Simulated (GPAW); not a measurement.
Input and output of a self-consistent single point for ZnS (P6_3mc, 4 atoms in the cell) (GPAW).

Computed with PBE+U, GPAW PAW datasets PBE (gpaw-data 1.0.1) (plane waves; GPAW 25.7.0).

```xyz
4
Lattice="3.8227 0.0000 0.0000 -1.9114 3.3106 0.0000 0.0000 0.0000 6.2607" Properties=species:S:1:pos:R:3 pbc="T T T"
Zn     0.0000     2.2070     0.0000
Zn     1.9114     1.1035     3.1303
S      0.0000     2.2070     2.3465
S      1.9114     1.1035     5.4769
```

Reference input (self-consistent single point, DFT PBE, plane waves, GPAW PAW datasets PBE (gpaw-data 1.0.1)): mode = pw; ecut = 850 eV; xc = PBE; kpts = 7 7 4; mesh shift (steps) = 0 0 0; occupations.name = methfessel-paxton; occupations.width = 0.272 eV; occupations.order = 1; nbands = -10; symmetry.symmorphic = false; symmetry.tolerance = 0.0005; maxiter = 100. This run's input differs from it in these lines:

```diff
@@ -16,2 +16,3 @@
             xc='PBE',
+            setups={'Zn': ':d,4.0'},
             kpts={'size': (7, 7, 4), 'gamma': True},
```

Output, abridged:

```
     iter     time        total  log10-change:
                         energy   eigst   dens
iter:   1 --:--:--   -14.430883
iter:   2 --:--:--   -14.432679   -0.30  -1.16
iter:   3 --:--:--   -14.027050   -1.26  -1.20
iter:   4 --:--:--   -14.035921   -1.70  -1.50
iter:   5 --:--:--   -14.083305   -1.99  -1.65
iter:   6 --:--:--   -14.052682   -3.22  -2.26
iter:   7 --:--:--   -14.055311   -4.36  -2.58
iter:   8 --:--:--   -14.036083   -2.52  -2.57
iter:   9 --:--:--   -14.036283   -3.90  -3.18
iter:  10 --:--:--   -14.036268c  -4.46  -3.33
iter:  11 --:--:--   -14.036246c  -4.61  -3.32
iter:  12 --:--:--   -14.036233c  -5.91  -4.00
iter:  13 --:--:--   -14.036235c  -6.32  -4.20c
iter:  14 --:--:--   -14.036233c  -6.47  -4.24c
iter:  15 --:--:--   -14.036233c  -7.60c -4.30c
Converged after 15 iterations.

Dipole moment: (-0.000000, 0.000000, 3.403737) |e|*Ang

Energy contributions relative to reference atoms: (reference = -119437.893101)

Kinetic:        +33.452264
Potential:      -28.551451
External:        +0.000000
XC:             -19.161243
Entropy (-ST):   +0.003823
Local:           +0.221649
SIC:             +0.000000
--------------------------
Free energy:    -14.034959
Extrapolated:   -14.036233

Showing only first 2 kpts
 Kpt  Band  Eigenvalues  Occupancy
  0    16      3.54699    1.46145
  0    17      3.54701    1.46136
  0    18      5.93145   -0.00000
  0    19      6.82323   -0.00000

  1    16      3.41598    1.96208
  1    17      3.41600    1.96203
  1    18      6.81404   -0.00000
  1    19      6.98305   -0.00000

Fermi level: 3.62453

Gap: 2.384 eV
Transition (v -> c):
   [... lines left out ...]
Energy (eV): -14.036233

Forces in eV/Ang:
  0 Zn    0.00000    0.00000    0.00332
  1 Zn   -0.00000   -0.00000    0.00332
  2 S     0.00000    0.00000   -0.00800
  3 S     0.00000   -0.00000   -0.00800

Stress tensor:
    -0.008543     0.000000     0.000000
     0.000000    -0.008543     0.000000
     0.000000     0.000000    -0.008990
Stress (GPa, Voigt): [-1.3687 -1.3687 -1.4404  0.      0.      0.    ]
```

The run converged in 15 iterations. GPAW prints stress with tension positive. Against the reference run the pressure moves little (1.42 to 1.39 GPa) and the largest force goes from 0.012 to 0.008 eV/Å.

The starting cell comes from a database of published, mostly measured structures (it also holds non-ambient and calculated ones), without a prior relaxation at this level. Spin polarisation is off. The U value is a test value. The log's gap of 2.384 eV separates the highest valence band from the lowest conduction band, both at Γ, so ZnS is a semiconductor here. The top valence levels are partly filled only because the smearing is wide (0.272 eV) and the Fermi level lies just above them.

Cost on one core of a shared machine: roughly 60 s.
